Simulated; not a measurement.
MgSe under a change: biaxial strain +3.00 %, plane normal [001], relaxed out of plane

Start from MgSe in the rock salt structure (space group Fm-3m, No. 225; a = 5.450 Å). Axes: x, y, z lie along the cube axes.

One thing is altered: tensile biaxial strain of 3.00 % in the plane normal to [001], as in epitaxy on a mismatched substrate; the out-of-plane cell vector and the atoms relax.

The values are results of plane-wave PAW DFT at the PBEsol level (unnamed code 420 eV), without spin-orbit coupling, not measurements. Settings: 10×10×10 k-points, 0.05 eV Fermi–Dirac smearing.

* **Volume per atom**: 21.14 Å³ (base 20.23 Å³)
* **Shortest interatomic distance**: 2.683 Å (base 2.725 Å)
* **Energy relative to the base (free energy F)**: +14 meV/atom
* **Pressure (mean of the normal stresses, compression positive)**: -2.35 GPa (base 0.00 GPa)
* **Band gap**: 1.53 eV (base 1.78 eV)
* **Gap character**: indirect, Γ → M
* **Electron mass**: 0.43 mₑ along k, 0.25 mₑ across (at X) (base 0.49 mₑ along k, 0.23 mₑ across (at X))
* **Valence-band top at Γ (three highest levels, from the VBM)**: 0.00, 0.00, -0.24 eV (base 0.00, 0.00, 0.00 eV)
* **Out-of-plane strain**: -1.52 %
* **Ratio −ε⊥/ε∥**: 0.51
* **Mean in-plane stress (compression positive)**: -3.5 GPa

Final structure (turned so that z lies along the plane normal):

```xyz
2
Lattice="3.9690 0.0000 0.0000 0.0000 3.9690 0.0000 1.9845 -1.9845 2.6834" Properties=species:S:1:pos:R:3 pbc="T T T"
Mg     0.0000     0.0000     0.0000
Se     3.9690     0.0000     2.6834
```

Masses are band curvatures over ±0.01 Å⁻¹ around the edge. Along k means along the line from Γ to the band edge. No phonon test of stability was made. k-point labels follow each cell's own Brillouin zone.
